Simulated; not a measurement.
Ge on the Si site (broken-bond start) in metastable alpha cristobalite: one set of geometries, relaxed with PBE, evaluated (PAW, plane waves to 420 eV, 500 eV under r2SCAN) with PBE, r2SCAN.

Set-up: 96-site cell; 2×2×2 shifted k-points; start: the Si site; started 0.95 Å off site, one bond broken; charged states image-corrected; energies good to tenths of an eV; relaxed from one start, so a lower configuration may exist; flagged in the runs: a host whose relaxation on this sampling wasn't shown to rest, a strain field that reaches the edge of the cell.

```json
[
 {"quantity": "host gap (eV)", "PBE": "5.51", "r2SCAN": "6.14"},
 {"quantity": "ε(0/−1) above the VBM (eV)", "PBE": "5.21", "r2SCAN": "5.87"},
 {"quantity": "neutral formation energy against germanium, silicon (eV)", "PBE": "3.71", "r2SCAN": "3.93"},
 {"quantity": "largest moment on one atom at charge −1 (μB)", "PBE": "0.15", "r2SCAN": "0.16"}
]
```

PBE narrows the gap by 0.63 eV against r2SCAN, the highest level run, and puts the level shown 0.66 eV lower above the valence-band maximum (from the rounded values).

The program is a code for electronic structure.
